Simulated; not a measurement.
TlBr under load (space group P4/mmm), r2SCAN+D4 with spin-orbit coupling, rigid bands run with an electronic-structure code. Condition of this run: uniaxial stress zz = -1 GPa (compression positive) (the target of the relaxation). Band gap 1.57 eV, N_c = 4.74e18 cm⁻³ and N_v = 7.73e18 cm⁻³ at 300 K, conductivity masses along z (a = (3.95, 0.00, 0.00) Å; b = (0.00, 3.95, 0.00) Å; c = (0.00, 0.00, 4.10) Å) of 0.347 mₑ (electrons) and 0.380 mₑ (holes). Take k_BT = 0.02585 eV.

Task: A film of it is 3 nm thick, with its normal along the direction named. Estimate the confinement energies in an infinite well.

Result: ħ²π²/(2m t²) = 0.376 eV·nm²/(m/mₑ × t²) gives 120 meV for electrons and 110 meV for holes, so the gap would widen to about 1.80 eV. Finite barriers and nonparabolic bands lower this, and with several valleys or bands the heaviest mass along the normal sets the lowest level, not this average.

Task: Find the intrinsic carrier density and the intrinsic Fermi level.

Result: n_i = √(N_c N_v) exp(−E_g/2k_BT) = 6.05e18 × exp(−30.37) = 3.9e5 cm⁻³. The level lies (k_BT/2) ln(N_v/N_c) = 6 meV from mid-gap (positive towards the conduction band). Each 0.1 eV added to the gap lowers n_i by a factor of 6.9.

Task: What thermal injection velocity √(2k_BT/πm) limits a ballistic channel along the direction named?

Result: 9.13e6 cm/s for electrons and 8.73e6 cm/s for holes, a ratio of √(m_h/m_e) = 1.05, for dilute carriers.

Rigid bands with the computed gap; masses take one relaxation time for all states. Geometry: cell and atoms relaxed with r2SCAN+D4.
